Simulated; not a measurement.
Functionals compared on the (110) surface of rutile-type MgF2 in its 1x1 cell (cut with top plane F, bottom plane F), outermost plane spacing 1.31 Å in the ideal cut, in the program (plane waves, PAW). The structure was relaxed with PBE; the other rows are single points on it, each with its references at the same level. Cutoff 420 eV (500 eV for r2SCAN). Ionisation potential less electron affinity is the bulk band gap; PBE's edges come from a band calculation, the others move with the bulk's levels on the slab's mesh. HSE06 used the coarser mesh 5x3x1.

Model: 24-atom slab, F16Mg8, 12.6 Å thick at the start, 8x4x1 mesh, Fermi-Dirac 0.025 eV, dipole correction, all atoms relaxed; symmetry of the start imposed; no spin, no spin-orbit, no U. These notes are the PBE run's.

A dash marks a value that is undefined for that row or was read on another mesh.

```
functional  surface energy (J/m²)  ionisation potential (eV)  electron affinity (eV)  gap of the slab on its k-mesh (eV)  highest filled level below the top vacuum level (eV)          rough cost of the single point
----------  ---------------------  -------------------------  ----------------------  ----------------------------------  ----------------------------------------------------  --------------------------------------
PBE                          0.57                       9.71                    2.87                                5.89                                                  8.90                                       –
PBEsol                        [?]                        [?]                     [?]                                 [?]                                                   [?]            very roughly 50 core-seconds
RPBE                         0.44                          –                       –                                6.07                                                  8.75  about 50 core-seconds (a rough figure)
r2SCAN                       0.76                      10.26                    2.52                                6.74                                                  9.38  about 80 core-seconds (a rough figure)
HSE06                        0.63                      11.39                    2.27                                   –                                                     –           around 9 core-minutes (rough)
```

Q: What belongs in the gaps?

A: 
- PBEsol, surface energy (J/m²): 0.65
- PBEsol, ionisation potential (eV): 9.71
- PBEsol, electron affinity (eV): 3.04
- PBEsol, gap of the slab on its k-mesh (eV): 5.81
- PBEsol, highest filled level below the top vacuum level (eV): 8.93

The program is an electronic-structure code.
